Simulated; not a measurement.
## A computed series for TaN: pressure series

The parent structure is TaN in the rock salt structure (space group Fm-3m, No. 225; a = 4.3963 Å).

Cell and atoms are relaxed at each pressure.

Level of theory: r2SCAN, PAW, 500 eV (spin-orbit coupling left out).

Notes on the quantities. enthalpy: H = E + PV relative to the base's energy.

```json
[
 {"variant": "base", "lattice parameter a": "4.396 Å", "enthalpy": "–"},
 {"variant": "pressure −2 GPa", "lattice parameter a": "___", "enthalpy": "-0.13 eV/atom"},
 {"variant": "pressure −1 GPa", "lattice parameter a": "4.401 Å", "enthalpy": "-0.07 eV/atom"},
 {"variant": "pressure 0.3 GPa", "lattice parameter a": "4.395 Å", "enthalpy": "+0.02 eV/atom"},
 {"variant": "pressure 0.7 GPa", "lattice parameter a": "4.393 Å", "enthalpy": "+0.05 eV/atom"},
 {"variant": "pressure 1.5 GPa", "lattice parameter a": "4.390 Å", "enthalpy": "+0.10 eV/atom"},
 {"variant": "pressure 3 GPa", "lattice parameter a": "4.384 Å", "enthalpy": "+0.20 eV/atom"},
 {"variant": "pressure 5 GPa", "lattice parameter a": "___", "enthalpy": "+0.33 eV/atom"},
 {"variant": "pressure 7.5 GPa", "lattice parameter a": "4.366 Å", "enthalpy": "+0.49 eV/atom"},
 {"variant": "pressure 10 GPa", "lattice parameter a": "4.357 Å", "enthalpy": "+0.65 eV/atom"}
]
```

Some entries are withheld; estimate them.


- pressure −2 GPa, lattice parameter a: 4.405 Å
- pressure 5 GPa, lattice parameter a: 4.376 Å

Load acts through the strain it causes; cell and atoms are relaxed under it. Whether these cells are dynamically stable was not tested. Competing high-pressure phases were not computed. All final runs are without spin polarisation. This is not the structure that TaN has at room temperature and ambient pressure.
